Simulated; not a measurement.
## Response to strain in SrO

The parent structure is SrO in the rock salt structure (space group Fm-3m, No. 225; a = 5.1949 Å). Axes: x, y, z lie along the cube axes.

Strains are applied to the cell and any free atomic positions relax; under biaxial strain the out-of-plane vector relaxes too.

Computed with PBE (plane waves to 420 eV, PAW, spin-orbit coupling left out).

Notes on the quantities. energy relative to the base: free energy F; in-plane stress: mean in-plane stress (compression positive).

| variant | ratio −ε⊥/ε∥ | band gap | energy relative to the base | in-plane stress |
|---|---|---|---|---|
| base | – | 3.33 eV | 0 meV/atom | – |
| biaxial strain −2.50 %, plane normal [111], relaxed out of plane | 0.62 | 3.27 eV | +13 meV/atom | +4.7 GPa |
| biaxial strain −2.08 %, plane normal [111], relaxed out of plane | 0.62 | 3.28 eV | +8.6 meV/atom | +3.9 GPa |
| biaxial strain −1.67 %, plane normal [111], relaxed out of plane | 0.62 | 3.29 eV | +5.5 meV/atom | +3.1 GPa |
| biaxial strain −0.83 %, plane normal [111], relaxed out of plane | 0.61 | 3.31 eV | +1.4 meV/atom | +1.5 GPa |
| biaxial strain +0.42 %, plane normal [111], relaxed out of plane | – | 3.32 eV | +0.3 meV/atom | -0.7 GPa |
| biaxial strain +0.83 %, plane normal [111], relaxed out of plane | 0.61 | 3.31 eV | +1.3 meV/atom | -1.4 GPa |
| biaxial strain +1.25 %, plane normal [111], relaxed out of plane | 0.61 | 3.30 eV | +2.9 meV/atom | -2.1 GPa |
| biaxial strain +1.67 %, plane normal [111], relaxed out of plane | 0.62 | 3.29 eV | +5.2 meV/atom | -2.8 GPa |
| biaxial strain +2.08 %, plane normal [111], relaxed out of plane | 0.62 | 3.28 eV | +8.0 meV/atom | -3.4 GPa |

No phonon test of stability was made.

The program is an electronic-structure code.
